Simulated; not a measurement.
Structure of molten In16Ga8O36 (periodic cell): The frame is taken from the liquid, at a set temperature of 2400 K (mean kinetic temperature of the stretch 2458 K), run with the CHGNet potential and a short-range wall. O atoms were pushed apart under 1.9 Å during the dynamics, to hinder bonds among them. The volume is set by the preparation, not predicted. It is a model cell: composition and starting density were chosen by hand, and all elements were melted together. Levels lie close to the Fermi energy in this frame, and no moments were tried. The stretch lasted under a few ps.

```
Ga2In4O9
1.0
    9.38864     0.00000     0.00000
    0.00000     9.38864     0.00000
    0.00000     0.00000     9.38864
In Ga O
16 8 36
Cartesian
  2.72589   2.24499   4.88133
  3.89269   0.83422   8.47038
  6.08686   1.93996   6.29854
  5.30815   5.28900   4.65979
  0.32412   8.32204   8.07943
  3.14536   6.50983   7.73496
  0.11368   1.56014   6.04099
  1.68776   4.97654   3.35863
  6.97722   9.14221   8.82328
  3.06870   7.51865   1.63484
  7.67383   3.80267   4.22326
  6.97264   3.28323   0.58782
  8.66221   6.42194   1.81751
  5.72520   1.09569   2.72239
  0.54998   4.59804   6.62827
  4.24635   8.48506   5.27311
  5.69114   5.95113   1.59043
  0.64121   2.52427   9.20493
  2.44096   1.44407   1.96781
  1.06079   7.85108   4.19892
  7.54100   8.16861   5.32249
  6.60558   6.12564   7.24819
  8.68591   0.20338   1.92452
  3.67115   3.76931   0.76266
  5.97023   1.64730   8.32087
  6.14399   9.12704   4.59412
  3.30330   4.62559   4.27050
  8.74762   3.72432   8.79108
  8.85451   8.05195   3.38770
  8.86088   8.17403   0.41609
  5.32398   4.07380   1.46994
  7.71201   0.80728   5.46187
  7.19355   5.71749   3.30692
  7.88394   7.67847   7.04991
  1.46107   0.56406   4.59135
  0.80238   6.05652   7.78674
  5.18671   8.77242   7.66797
  2.43709   7.37282   5.57662
  0.43575   3.63206   4.56233
  4.92050   5.45465   7.33318
  4.82007   6.61435   3.04984
  9.32387   4.53672   2.03934
  2.25453   8.76272   8.35679
  2.87886   2.46680   9.12591
  1.77459   2.09305   6.70566
  6.86938   5.45311   0.15472
  0.73660   1.19647   1.42108
  7.65537   2.02117   2.38813
  4.20990   1.23204   6.10241
  3.50085   5.59381   0.21264
  8.78471   1.02700   8.15897
  2.20007   3.59814   1.85085
  3.78114   1.43841   3.31793
  5.96380   3.04649   4.56601
  3.52591   9.35271   1.05360
  6.67200   9.10237   1.88984
  0.58497   6.19113   5.02659
  7.64422   4.73149   6.31201
  5.53118   6.98332   5.72048
  1.37342   6.89877   2.36352
```

The numbers are results of PBE, scalar-relativistic without spin-orbit coupling (plane waves to 420 eV, PAW), not measurements. Sampling: the zone centre alone; Fermi-Dirac width 0.1 eV; no spin polarisation. One k-point is coarse where levels lie close to the Fermi energy, as here: forces can move by some tenths of an eV/Å on a denser mesh.

Task: What static pressure (without the ions' kinetic part) does the frame have on this sampling and cutoff?

Result: 3.91 GPa

Task: Give the DFT forces beside those of the CHGNet potential, and the mean absolute difference of the components.

Result: 
```csv
atom,Fx,Fy,Fz,Fx CHGNet,Fy CHGNet,Fz CHGNet
In1,1.35,1.39,0.67,1.05,1.53,0.70
In2,-0.42,-1.57,-1.94,-0.14,-1.54,-1.98
In3,0.72,-0.46,-0.05,0.60,-0.54,-0.03
In4,-1.84,-1.14,-0.67,-1.71,-0.75,-0.40
In5,2.06,-0.71,-2.66,2.03,-0.66,-2.69
In6,-1.17,1.01,-0.37,-1.37,0.83,-0.42
In7,-3.11,-1.72,-1.36,-3.20,-1.97,-1.45
In8,-3.48,0.11,-1.18,-3.87,0.21,-1.04
In9,-0.98,0.25,-0.09,-0.96,0.23,-0.11
In10,2.08,-1.26,-1.10,2.14,-1.26,-0.99
In11,5.58,1.46,-2.07,5.47,1.50,-1.84
In12,2.36,-0.30,-1.23,2.28,0.03,-1.22
In13,-0.62,0.10,-0.74,-0.70,0.02,-0.52
In14,-1.11,2.02,2.89,-0.93,1.91,2.91
In15,-2.08,-1.26,-2.40,-2.05,-1.29,-2.70
In16,-0.70,1.61,0.80,-0.54,1.24,0.84
Ga17,0.85,-0.86,-0.20,0.90,-1.05,-0.21
Ga18,0.32,-1.29,0.45,-0.05,-1.15,0.23
Ga19,1.06,0.42,-0.15,1.17,0.42,0.11
Ga20,1.71,0.35,1.82,1.30,0.50,1.95
Ga21,-0.74,0.99,-2.03,-0.92,0.83,-1.47
Ga22,1.17,-0.88,0.49,0.91,-1.02,0.16
Ga23,-2.11,-0.66,1.30,-2.05,-0.74,1.16
Ga24,-0.98,1.92,-0.11,-0.73,1.87,-0.07
O25,0.68,2.01,2.43,0.69,1.99,2.43
O26,-2.33,-0.20,-1.73,-2.11,0.00,-1.80
O27,2.99,-2.03,2.78,3.20,-2.33,2.80
O28,0.64,-0.64,-0.06,0.88,-1.16,0.18
O29,-2.39,2.18,-0.12,-2.20,2.08,-0.25
O30,-2.33,-0.34,3.67,-2.24,-0.02,3.65
O31,-1.05,-1.63,1.28,-1.37,-1.42,1.33
O32,1.75,1.12,0.92,1.96,0.88,0.80
O33,-0.82,-0.73,-0.24,-0.98,-0.74,-0.25
O34,-0.42,-0.42,0.72,-0.82,-0.41,0.46
O35,-0.85,-1.89,-1.21,-0.90,-1.91,-1.47
O36,2.39,2.88,2.48,2.59,3.34,2.89
O37,0.33,-1.58,0.93,0.48,-1.68,0.71
O38,1.57,1.24,-0.23,2.06,1.07,-0.03
O39,-0.62,-1.52,1.87,-0.40,-1.61,1.73
O40,-0.93,-1.29,0.06,-1.05,-1.08,-0.05
O41,-1.88,1.56,-2.17,-1.96,1.50,-2.21
O42,-0.48,0.05,0.35,-0.35,-0.13,0.34
O43,0.84,-1.53,-0.65,0.87,-1.53,-0.66
O44,-1.05,-0.06,0.13,-1.23,0.24,0.27
O45,1.80,2.95,2.54,1.81,2.91,2.47
O46,0.29,2.49,0.07,0.44,2.27,0.22
O47,0.28,0.70,-1.06,0.14,0.75,-1.13
O48,-0.39,0.78,-0.60,0.05,0.76,-0.46
O49,-1.25,-0.45,-0.10,-1.14,-0.31,-0.06
O50,-0.03,1.65,1.19,-0.23,1.45,1.29
O51,0.87,-0.61,0.19,0.70,-0.72,0.63
O52,0.55,-2.21,0.21,0.85,-2.52,-0.01
O53,-0.19,-0.18,-1.35,-0.46,0.06,-1.48
O54,-3.00,-0.32,0.19,-3.13,-0.06,-0.29
O55,0.52,1.81,1.31,0.22,1.79,1.43
O56,2.67,-3.31,-4.25,2.90,-3.14,-4.05
O57,-0.42,-0.13,-0.88,-0.23,0.23,-1.17
O58,-0.41,0.12,0.02,-0.52,0.26,-0.14
O59,2.34,-0.31,0.17,2.54,-0.18,0.20
O60,0.38,0.29,1.06,0.30,0.20,0.77
```
(forces in eV/Å)
Mean absolute difference 0.159 eV/Å against an r.m.s. DFT component of 1.51 eV/Å.
